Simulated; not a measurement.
The parent structure is HfC in the rock salt structure (space group Fm-3m, No. 225; a = 4.651 Å; relaxed with 0.1 eV smearing). Axes: x, y, z lie along the cube axes.

The values are results of PBE (PAW; 420 eV plane waves; no spin-orbit coupling), not measurements.

Before the change:

```
Quantity                         Value
-----------------------------  -------
Shortest interatomic distance  2.326 Å
```

The change: compressive biaxial strain of 1.50 % in the plane normal to [001], as in epitaxy on a mismatched substrate; the out-of-plane cell vector and the atoms relax.

**Question.** Predict the new shortest interatomic distance and in-plane stress.

**Answer.** The shortest interatomic distance shrinks by 0.035 Å, from 2.326 Å to 2.291 Å; the mean in-plane stress (compression positive) amounts to +9.2 GPa.

Whether these cells are dynamically stable was not tested. The final runs are not spin-polarised.
